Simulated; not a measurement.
This input is the reference run, YN in the rock salt structure (space group Fm-3m, No. 225), computed with an electronic-structure code, PBEsol, PAW, cutoff 420 eV, no SOC:

Input:
```yaml
crystal:
  lattice:
    - [0, 2.4280818919, 2.4280818919]
    - [2.4280818919, 0, 2.4280818919]
    - [2.4280818919, 2.4280818919, 0]
  atoms:
    - { symbol: N, position: [0, 0, 0] }
    - { symbol: Y, position: [0.5, 0.5, 0.5] }
basis: { ecutwfc: 420, ecutrho_ratio: 4, xc_grid: 2, fft_grid_basis: typed }
kpoints: { mp_grid: { grid: [12, 12, 12] } }
hamiltonian:
  xc: pbesol
  dispersion: none
  pseudopotentials: { kind: paw }
scf: { occupations: { method: fermi_dirac, width: 0.05 }, convergence: { dr2_threshold: 0.0000000002 } }
output: { forces: true, stress: true }
checkpoint: { write: state.ck, write_every: 1000 }
```

Task: Write the input for this change: strain tensor (xx, yy, zz, yz, xz, xy) = (−0.0227, −0.0145, +0.0138, +0.0039, +0.00545, −0.00845); the atoms relax in the strained cell.

Result: 
Input:
```yaml
crystal:
  lattice:
    - [-0.0072842457, 2.4023442238, 2.4710589414]
    - [2.3861974793, -0.0110477726, 2.4748224683]
    - [2.352447141, 2.3723574125, 0.0227025657]
  atoms:
    - { symbol: N, position: [0, 0, 0] }
    - { symbol: Y, position: [0.5, 0.5, 0.5] }
basis: { ecutwfc: 420, ecutrho_ratio: 4, xc_grid: 2, fft_grid_basis: typed }
kpoints: { mp_grid: { grid: [12, 12, 12] } }
hamiltonian:
  xc: pbesol
  dispersion: none
  pseudopotentials: { kind: paw }
scf: { occupations: { method: fermi_dirac, width: 0.05 }, convergence: { dr2_threshold: 0.0000000002 } }
relax: { f_tol: 0.005, max_steps: 50 }
output: { forces: true, stress: true }
checkpoint: { write: state.ck, write_every: 1000 }
```
This is the input that was run.

Whether these cells are dynamically stable was not tested. All final runs are without spin polarisation.
